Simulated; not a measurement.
The slab is Si(100) 2x1 dimer surface, one row of 4 dimers, 5 layers, bottom layer H-capped and fixed, every top atom capped by H; cell 7.7 x 15.3 Å; two neighbouring H replaced by NH2; about 5 Å thick over the host's atoms, 24 atoms held; the lower dihydride is canted and the layers over it are shifted sideways by a few tenths of an Å, alike in all states. The numbers are results of PBE-D3(BJ) (plane waves to 420 eV, PAW), not measurements. Sampling: 2x1x1 k points. The slab states were run without spin polarisation. No Hubbard U. Slab thickness, cell and mesh are as stated and are not converged limits. All energies are electronic energies at 0 K, without vibrations. Each state was relaxed from one prepared geometry.

End state of this step: TiCl4 exchanges a ligand with a surface N-H group and HCl forms. Atoms near the product:

```
atom    x (Å)   y (Å)   z (Å)
------  -----  ------  ------
Si(3)   4.070   4.479   7.572
H(30)   8.831   4.458   9.010
H(31)   4.592   4.446   8.989
N(62)   4.955   8.331   9.161
H(63)   5.801   5.041   9.992
H(64)   5.992   8.321   9.070
N(65)   8.252   8.246   9.101
H(67)   8.263   7.355   9.603
Ti(a0)  4.241   8.446  10.859
Cl(a1)  6.740   5.373  10.833
Cl(a2)  3.040   6.604  11.199
Cl(a3)  2.855  10.190  10.868
Cl(a4)  5.893   8.766  12.271
```

### Question
What energy does it take to move HCl into the gas, one a cell, with the surface relaxed behind it, and what are its closest contacts before it leaves?

### Answer
0.26 eV. Its closest contacts to the rest of the cell: H(63)...H(31) 1.68 Å, Cl(a1)...H(67) 2.79 Å, Cl(a1)...H(30) 2.92 Å.
